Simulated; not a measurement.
Cell and atoms of liquid or glassy (it is in mid-quench) Al28O43Zn: The frame is taken from the quench, at a set temperature of 2175 K (mean kinetic temperature of the ramp that ends there 2386 K), run with the CHGNet potential and a short-range wall. O atoms were pushed apart under 1.9 Å during the dynamics, to hinder bonds among them. The volume is set by the preparation, not predicted. It is a model cell: composition and starting density were chosen by hand, and all elements were melted together. The stretch lasted under a few ps.

```yaml
crystal:
  lattice:
    - [9.24187, 0.00000, 0.00000]
    - [0.00000, 9.24187, 0.00000]
    - [0.00000, 0.00000, 9.24187]
  atoms:
    - { symbol: Al, position: [0.96941, 0.74926, 0.38638] }
    - { symbol: Al, position: [0.28684, 0.09397, 0.10815] }
    - { symbol: Al, position: [0.53949, 0.23485, 0.30191] }
    - { symbol: Al, position: [0.51434, 0.78609, 0.81368] }
    - { symbol: Al, position: [0.51979, 0.20857, 0.95285] }
    - { symbol: Al, position: [0.83699, 0.18494, 0.46864] }
    - { symbol: Al, position: [0.34350, 0.80457, 0.30836] }
    - { symbol: Al, position: [0.44716, 0.47791, 0.35402] }
    - { symbol: Al, position: [0.96349, 0.44558, 0.48518] }
    - { symbol: Al, position: [0.83474, 0.26265, 0.02186] }
    - { symbol: Al, position: [0.99170, 0.98227, 0.89644] }
    - { symbol: Al, position: [0.06369, 0.95796, 0.22441] }
    - { symbol: Al, position: [0.78307, 0.88843, 0.63105] }
    - { symbol: Al, position: [0.46618, 0.05403, 0.64200] }
    - { symbol: Al, position: [0.23101, 0.19241, 0.47939] }
    - { symbol: Al, position: [0.70067, 0.59644, 0.96770] }
    - { symbol: Al, position: [0.24220, 0.75377, 0.99722] }
    - { symbol: Al, position: [0.51578, 0.75636, 0.10374] }
    - { symbol: Al, position: [0.73054, 0.98102, 0.13605] }
    - { symbol: Al, position: [0.02254, 0.44863, 0.01270] }
    - { symbol: Al, position: [0.99944, 0.70364, 0.73638] }
    - { symbol: Al, position: [0.59487, 0.34724, 0.63693] }
    - { symbol: Al, position: [0.16665, 0.25018, 0.80469] }
    - { symbol: Al, position: [0.19189, 0.58764, 0.25955] }
    - { symbol: Al, position: [0.19873, 0.90350, 0.66109] }
    - { symbol: Al, position: [0.57652, 0.70301, 0.54899] }
    - { symbol: Al, position: [0.83955, 0.43401, 0.78083] }
    - { symbol: Al, position: [0.77786, 0.42525, 0.25704] }
    - { symbol: O, position: [0.92705, 0.61868, 0.89388] }
    - { symbol: O, position: [0.45104, 0.18144, 0.11983] }
    - { symbol: O, position: [0.21441, 0.24388, 0.99461] }
    - { symbol: O, position: [0.11081, 0.91690, 0.02678] }
    - { symbol: O, position: [0.04826, 0.26371, 0.49451] }
    - { symbol: O, position: [0.30888, 0.61869, 0.40495] }
    - { symbol: O, position: [0.87847, 0.88104, 0.28011] }
    - { symbol: O, position: [0.78999, 0.38085, 0.43880] }
    - { symbol: O, position: [0.76810, 0.73139, 0.51017] }
    - { symbol: O, position: [0.76143, 0.59787, 0.16487] }
    - { symbol: O, position: [0.40054, 0.73957, 0.63092] }
    - { symbol: O, position: [0.69547, 0.11286, 0.99556] }
    - { symbol: O, position: [0.08489, 0.06699, 0.74630] }
    - { symbol: O, position: [0.21890, 0.38161, 0.67984] }
    - { symbol: O, position: [0.02027, 0.57087, 0.37615] }
    - { symbol: O, position: [0.33955, 0.90683, 0.10116] }
    - { symbol: O, position: [0.89189, 0.84856, 0.78562] }
    - { symbol: O, position: [0.33477, 0.32123, 0.38488] }
    - { symbol: O, position: [0.38343, 0.96323, 0.80429] }
    - { symbol: O, position: [0.56830, 0.79725, 0.30227] }
    - { symbol: O, position: [0.47648, 0.25322, 0.77558] }
    - { symbol: O, position: [0.61825, 0.94043, 0.68253] }
    - { symbol: O, position: [0.74077, 0.26000, 0.68915] }
    - { symbol: O, position: [0.74081, 0.41297, 0.94707] }
    - { symbol: O, position: [0.93061, 0.35166, 0.15614] }
    - { symbol: O, position: [0.16754, 0.74329, 0.80513] }
    - { symbol: O, position: [0.73009, 0.13216, 0.30572] }
    - { symbol: O, position: [0.15784, 0.60441, 0.07213] }
    - { symbol: O, position: [0.13825, 0.78323, 0.29841] }
    - { symbol: O, position: [0.94512, 0.53513, 0.64737] }
    - { symbol: O, position: [0.06521, 0.82762, 0.55825] }
    - { symbol: O, position: [0.85637, 0.02088, 0.51680] }
    - { symbol: O, position: [0.17803, 0.11699, 0.28286] }
    - { symbol: O, position: [0.39541, 0.64003, 0.18591] }
    - { symbol: O, position: [0.62192, 0.61740, 0.77932] }
    - { symbol: O, position: [0.40855, 0.69615, 0.91823] }
    - { symbol: O, position: [0.67507, 0.80260, 0.01758] }
    - { symbol: O, position: [0.31045, 0.04768, 0.56324] }
    - { symbol: O, position: [0.53722, 0.19235, 0.50904] }
    - { symbol: O, position: [0.52091, 0.50625, 0.51577] }
    - { symbol: O, position: [0.58794, 0.39630, 0.25822] }
    - { symbol: O, position: [0.97074, 0.32054, 0.87772] }
    - { symbol: O, position: [0.92847, 0.06979, 0.09039] }
    - { symbol: Zn, position: [0.32796, 0.55156, 0.62951] }
```

All values below come from PBE, scalar-relativistic without spin-orbit coupling (plane waves to 420 eV, PAW). Sampling: the zone centre alone; Fermi-Dirac width 0.1 eV; no spin polarisation.

**Question.** What static pressure (without the ions' kinetic part) does the frame have on this sampling and cutoff?

**Answer.** 2.95 GPa

**Question.** Give the DFT forces beside those of the CHGNet potential, and the mean absolute difference of the components.

**Answer.** 
| atom | Fx | Fy | Fz | Fx CHGNet | Fy CHGNet | Fz CHGNet |
|---|---|---|---|---|---|---|
| Al1 | -2.96 | 2.90 | 2.65 | -2.46 | 2.77 | 2.65 |
| Al2 | -3.10 | 1.10 | -0.27 | -2.85 | 1.02 | 0.40 |
| Al3 | -0.33 | -6.87 | 2.54 | -0.65 | -6.64 | 2.49 |
| Al4 | 0.40 | 4.09 | -3.90 | -0.03 | 3.53 | -3.68 |
| Al5 | 1.76 | -1.15 | -2.26 | 1.74 | -0.68 | -2.00 |
| Al6 | -0.30 | 1.56 | -0.19 | -0.33 | 1.68 | -0.25 |
| Al7 | 1.67 | -1.14 | -0.01 | 1.75 | -0.64 | 0.30 |
| Al8 | -2.85 | 1.86 | -1.87 | -3.04 | 1.77 | -2.11 |
| Al9 | 1.12 | -3.60 | 3.13 | 0.91 | -3.56 | 2.93 |
| Al10 | 0.11 | -5.76 | -0.62 | -0.02 | -4.86 | -0.39 |
| Al11 | -0.41 | -0.19 | 0.49 | -0.52 | -0.08 | 0.26 |
| Al12 | -3.33 | 0.97 | -1.86 | -2.48 | 1.27 | -1.14 |
| Al13 | 3.62 | 1.47 | -2.43 | 3.64 | 0.81 | -2.23 |
| Al14 | 4.43 | 1.55 | 3.59 | 4.03 | 1.46 | 3.07 |
| Al15 | -2.46 | 2.33 | -2.63 | -2.08 | 2.04 | -2.50 |
| Al16 | 3.67 | 2.41 | 1.08 | 3.08 | 2.26 | 1.02 |
| Al17 | -1.26 | 2.16 | -3.16 | -0.71 | 1.95 | -3.00 |
| Al18 | -0.70 | 0.42 | 1.73 | -0.43 | 0.39 | 1.58 |
| Al19 | 4.08 | -0.25 | 2.69 | 3.18 | -0.52 | 2.70 |
| Al20 | 1.74 | 4.34 | 0.04 | 1.63 | 3.82 | 0.19 |
| Al21 | 0.21 | -1.13 | -0.52 | 0.31 | -0.81 | -0.87 |
| Al22 | -4.05 | -1.07 | -2.08 | -3.72 | -0.75 | -2.01 |
| Al23 | -0.76 | -0.92 | 0.59 | -0.59 | -0.73 | 0.63 |
| Al24 | -1.21 | 0.70 | 0.03 | -0.92 | 0.41 | 0.13 |
| Al25 | 1.51 | 0.66 | 3.00 | 2.00 | 0.78 | 2.52 |
| Al26 | 1.41 | -0.85 | -1.41 | 1.10 | -0.69 | -1.79 |
| Al27 | 1.23 | 0.00 | -1.55 | 0.67 | -0.17 | -1.31 |
| Al28 | -0.44 | 3.01 | -1.43 | -0.44 | 2.93 | -1.67 |
| O29 | -1.75 | -4.44 | 2.40 | -1.87 | -4.46 | 2.31 |
| O30 | 1.14 | 0.24 | 2.65 | 1.15 | 0.35 | 2.39 |
| O31 | 0.12 | -0.42 | -0.98 | 0.00 | -0.39 | -1.24 |
| O32 | 0.92 | -1.48 | 0.68 | 0.75 | -1.42 | 0.69 |
| O33 | -2.11 | 0.70 | -0.60 | -2.27 | 0.71 | -0.47 |
| O34 | -0.15 | -0.98 | 1.83 | -0.20 | -0.99 | 1.00 |
| O35 | 1.76 | -0.07 | -1.65 | 1.86 | 0.09 | -1.70 |
| O36 | 1.11 | -0.12 | 0.26 | 1.12 | -0.17 | 0.43 |
| O37 | -0.72 | 0.08 | 1.40 | -0.66 | 0.05 | 1.76 |
| O38 | -0.69 | -1.69 | -0.61 | -0.20 | -2.12 | -0.44 |
| O39 | 2.02 | 1.64 | -0.34 | 2.00 | 1.46 | -0.14 |
| O40 | -2.05 | 2.18 | -0.95 | -1.77 | 1.89 | -0.99 |
| O41 | 1.20 | 0.83 | 1.39 | 1.07 | 0.70 | 1.42 |
| O42 | 0.67 | -0.15 | 0.14 | 0.67 | -0.01 | 0.08 |
| O43 | 1.56 | -0.31 | -3.54 | 1.37 | -0.02 | -3.31 |
| O44 | 3.06 | -1.77 | 2.82 | 2.56 | -1.68 | 2.40 |
| O45 | -1.30 | 2.81 | 0.60 | -1.46 | 2.93 | 0.49 |
| O46 | 1.52 | 1.27 | -1.94 | 1.48 | 0.93 | -1.51 |
| O47 | 0.40 | -0.01 | 0.04 | 0.53 | 0.07 | -0.11 |
| O48 | -2.94 | 1.80 | 0.50 | -2.92 | 1.58 | 0.09 |
| O49 | 0.16 | 0.37 | 0.29 | -0.09 | 0.03 | 0.56 |
| O50 | -2.00 | -1.72 | 0.52 | -1.90 | -1.39 | 0.76 |
| O51 | 4.44 | 2.23 | 0.99 | 4.61 | 1.73 | 0.90 |
| O52 | -2.53 | -1.46 | 0.12 | -2.10 | -1.40 | -0.17 |
| O53 | 0.26 | 1.36 | 0.68 | 0.32 | 1.13 | 0.63 |
| O54 | 0.96 | 1.26 | -0.34 | 0.88 | 1.16 | -0.39 |
| O55 | -2.46 | 1.33 | -2.84 | -2.39 | 1.58 | -2.51 |
| O56 | -2.65 | -4.30 | 0.81 | -2.15 | -3.46 | 0.72 |
| O57 | 2.88 | 2.52 | -1.84 | 1.87 | 2.24 | -2.05 |
| O58 | -0.55 | -0.65 | 0.30 | -0.59 | -0.59 | 0.33 |
| O59 | -1.13 | -2.39 | -0.78 | -1.29 | -2.34 | -0.61 |
| O60 | 0.19 | -3.01 | 2.76 | 0.23 | -3.13 | 2.64 |
| O61 | 0.61 | -3.05 | -1.00 | 0.42 | -3.00 | -1.15 |
| O62 | -1.08 | -1.64 | -0.18 | -1.15 | -1.69 | -0.10 |
| O63 | 1.31 | -0.04 | -0.02 | 1.32 | 0.21 | -0.19 |
| O64 | -0.69 | -1.72 | 4.86 | -0.61 | -1.31 | 4.99 |
| O65 | -0.95 | 1.62 | -1.19 | -0.74 | 1.45 | -1.40 |
| O66 | -4.52 | -1.80 | -2.59 | -4.46 | -1.48 | -2.19 |
| O67 | 0.33 | 0.46 | -0.37 | 0.38 | 0.46 | -0.28 |
| O68 | 3.20 | -0.02 | 4.00 | 3.18 | -0.11 | 4.05 |
| O69 | 0.13 | 2.88 | -1.69 | 0.41 | 2.87 | -1.69 |
| O70 | 1.06 | -0.57 | -0.42 | 0.84 | -0.62 | -0.51 |
| O71 | -1.53 | 0.77 | -2.28 | -1.23 | 0.41 | -2.18 |
| Zn72 | -2.01 | -1.14 | 0.77 | -1.76 | -1.00 | 0.71 |
(forces in eV/Å)
Mean absolute difference 0.211 eV/Å against an r.m.s. DFT component of 2.00 eV/Å.
